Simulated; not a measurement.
Start of a relaxation of zinc blende BeTe, (110) cell, strained to AlP (held in plane at the lattice of AlP):

```yaml
crystal:
  lattice:
    - [3.89517, 0.00000, 0.00000]
    - [0.00000, 5.50745, 0.00000]
    - [0.00000, 0.00000, 4.07544]
  atoms:
    - { symbol: Be, position: [0.00000, 0.00000, 0.00000] }
    - { symbol: Te, position: [0.50000, 0.25000, 0.00000] }
    - { symbol: Be, position: [0.50000, 0.50000, 0.50000] }
    - { symbol: Te, position: [0.00000, 0.75000, 0.50000] }
```

All values below come from PBE (plane waves to 420 eV, PAW). No spin–orbit coupling. Its k-point mesh 8×6×8, Fermi–Dirac width 0.01 eV.

Held fixed: cell quantities a, b, angles; free forces relaxed under 0.01 eV/Å.

**Question.** What does it relax into, and how much energy is released?

**Answer.** The energy falls by 0.008 eV, and the end has space group Imm2, which the start had and the run cannot lower.

```yaml
crystal:
  lattice:
    - [3.89517, 0.00000, 0.00000]
    - [0.00000, 5.50745, 0.00000]
    - [0.00000, 0.00000, 4.06308]
  atoms:
    - { symbol: Be, position: [0.00000, 0.99713, 0.00000] }
    - { symbol: Te, position: [0.50000, 0.25287, 0.00000] }
    - { symbol: Be, position: [0.50000, 0.49713, 0.50000] }
    - { symbol: Te, position: [0.00000, 0.75287, 0.50000] }
```
